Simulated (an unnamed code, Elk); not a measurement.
An Elk input for a self-consistent single point of As (R-3m, 2 atoms in the cell) (DFT, PBE, all-electron FP-LAPW, Elk's shipped species files, APW+lo basis with extra local orbitals):

```
tasks
  0

xctype
  20

rgkmax
  7.5

gmaxvr
  14.0

nxlo
  2

lorbcnd
  .true.

rmtscf
  0.93

lmaxi
  3

swidth
  0.00367493

maxscl
  100

scale
  1.889726125

avec
    1.8398618664    1.0622449796    3.6302499310
   -1.8398618664    1.0622449796    3.6302499310
    0.0000000000   -2.1244892519    3.6302501380

atoms
  1
  'As.in'
  2
  0.2244300000  0.2244300000  0.2244300000    0.0 0.0 0.0
  0.7755700000  0.7755700000  0.7755700000    0.0 0.0 0.0

ngridk
  11 11 11
```

Question: Write the same calculation as an input for the unnamed code.

Answer: This is the input that was run; spellings and numerical settings could be chosen otherwise.

Unnamed-code input:
```yaml
crystal:
  lattice:
    - [1.839862, 1.062245, 3.630250]
    - [-1.839862, 1.062245, 3.630250]
    - [0.000000, -2.124489, 3.630250]
  atoms:
    - { symbol: As, position: [0.224430, 0.224430, 0.224430] }
    - { symbol: As, position: [0.775570, 0.775570, 0.775570] }
kpoints:
  mp_grid:
    grid: [11, 11, 11]
hamiltonian:
  xc: pbe
  pseudopotentials:
    paw: { folder: ./paw }
    kind: paw
scf:
  occupations:
    method: fermi_dirac
    width: 0.1 eV
output:
  forces: true
  eigenvalues: true
  stress: true
```

Basis settings and potentials, where a program has them, do not carry over. This input uses DFT, PBE, plane waves, PAW files.

The starting cell comes from a database of computed structures (which also holds hypothetical and non-ambient phases and stackings), without a prior relaxation at this level. For this run, on top of that: lattice scaled by 0.98.
